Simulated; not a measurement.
Consider PtSe$_{2}$ in the CdI2 type structure (space group P-3m1, No. 164; a = 3.739 Å, c = 4.635 Å; layered; relaxed with 0.1 eV smearing). Axes: x lies along a and z along c of the hexagonal cell.

The values are results of PBEsol-D3(BJ) (PAW, no spin-orbit coupling), not measurements.

Modification: the cell is compressed by 2.50 % along z with no lateral relaxation, atoms relaxed at fixed cell.

Problem. Predict the stress tensor and what it implies for the stiffness.

Solution. Stress of the strained cell less that of the base (GPa, compression positive):
```
    1.7     0.0     0.0
    0.0     1.7     0.0
    0.0     0.0     2.6
```

Then −Δσ_ii/ε with ε = -0.0250 gives secant stiffness values (nonlinear terms included at this strain): C33 ≈ 104 GPa, C13 ≈ 66 GPa and C23 ≈ 66 GPa.

Whether these cells are dynamically stable was not tested. All final runs are without spin polarisation.
